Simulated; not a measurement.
The starting structures come from a database of crystals and need not be the phases stable at ambient conditions.

 Where the default PAW files enter, the runs use the earlier of the program's two default sets.

Input:

```yaml
crystal:
  lattice:
    - [3.99359, 0.00000, 0.00000]
    - [0.00000, 6.58611, 0.00000]
    - [1.99680, 0.00000, 3.45855]
  atoms:
    - { symbol: Ga, position: [0.33333, 0.00002, 0.33333] }
    - { symbol: Ga, position: [0.66667, 0.50002, 0.66667] }
    - { symbol: As, position: [0.33333, 0.62598, 0.33333] }
    - { symbol: As, position: [0.66667, 0.12598, 0.66667] }
```

Space group of this cell: P6_3mc, wurtzite. The cell is taken as given.

The numbers are results of r2SCAN (plane waves, PAW), not measurements.

The current runs along the normal of the first two printed vectors; no spin-orbit coupling. Scaled by the factor s: both lengths across the current (ions clamped). Meshes 10×6×10 and 8×6 across the current in all rows.

```csv
s,mean pressure (GPa),slowest mid-gap decay constant κ (1/Å)
0.98,3.2,?
1.00,0.0,0.058
1.02,-2.6,0.039
```

Q: Take the slope of the slowest mid-gap decay constant κ against ln s from the two given rows, extrapolate to s = 0.98, and say what the run there gives.

A: Slope = (0.039 − 0.058) / ln 1.02 = -0.959 1/Å. The line gives 0.058 + (-0.959) × ln 0.98 = 0.077 1/Å. The run gives 0.081 1/Å, slightly over the line. The size of this small excess depends strongly on the rounding of the given values.
